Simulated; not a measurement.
Consider interstitial O in corundum, neutral cell. The step: a concerted move, in which O travels most; the atom moves 1.42 Å along (0.17, 0.34, 0.00) of the unit cell; the moving atom starts with neighbours 2 Al at 1.85, Al at 1.99; O at 1.44, O at 2.15 Å and ends with 2 Al at 1.85, Al at 1.99; O at 1.44, O at 2.15 Å. A PBE band (plane-wave PAW, the Γ point alone, 270 host sites, 82 SCF runs with any check of the saddle's order, static, no finite-size correction) gives a forward barrier of 0.77 eV. The program found a first-order saddle point. The charge state is imposed; whether it is stable for some Fermi level was not computed. Sites that were not tried may lie lower.

Single points at the band's start and saddle point can refine it. Rough cost of one point, in units of the band's mean SCF on the same machine:

```json
[
 {"Level": "PBE, a 2×2×2 k-point mesh shifted by half a step along c", "Cost of one point": "about 9"},
 {"Level": "r2SCAN at 500 eV, the Γ point alone", "Cost of one point": "about 3"},
 {"Level": "HSE06, Γ point alone", "Cost of one point": "about 20"}
]
```

**Question.** Which of these move the barrier by more than 0.1 eV, and how far does each move it?

**Answer.** PBE, a 2×2×2 k-point mesh shifted by half a step along c: 0.00 eV; r2SCAN at 500 eV, the Γ point alone: +0.13 eV; HSE06, Γ point alone: +0.45 eV. Each functional is compared with PBE at the same k-points.

The program is a code for electronic structure.
